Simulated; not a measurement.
A structure of Cu-slab on hBN (a run towards one local minimum of the spacing) (the planes next to the gap being B/N below and Cu above; layers strained to one cell) off equilibrium:

```yaml
crystal:
  lattice:
    - [2.50882, 0.00000, 0.00000]
    - [-1.25441, 2.17270, 0.00000]
    - [0.00000, 0.00000, 27.28300]
  atoms:
    - { symbol: B, position: [0.33333, 0.66667, 0.34820] }
    - { symbol: N, position: [0.66667, 0.33333, 0.34820] }
    - { symbol: Cu, position: [0.00000, 0.00000, 0.42517] }
    - { symbol: Cu, position: [0.33333, 0.66667, 0.50072] }
    - { symbol: Cu, position: [0.66667, 0.33333, 0.57627] }
    - { symbol: Cu, position: [0.00000, 0.00000, 0.65181] }
```

Method: PBE+D3(BJ) (plane waves to 420 eV, PAW). Spin–orbit coupling is left out. Its k-point mesh 21×21×1, Fermi–Dirac width 0.05 eV. A dipole correction is on.

Q: What forces act on the atoms (eV/Å, in the order given)?

A: 
```
atom     Fx     Fy      Fz
----  -----  -----  ------
B1    0.000  0.000   0.472
N2    0.000  0.000  -2.069
Cu3   0.000  0.000   1.572
Cu4   0.000  0.000   0.010
Cu5   0.000  0.000  -0.063
Cu6   0.000  0.000   0.079
```
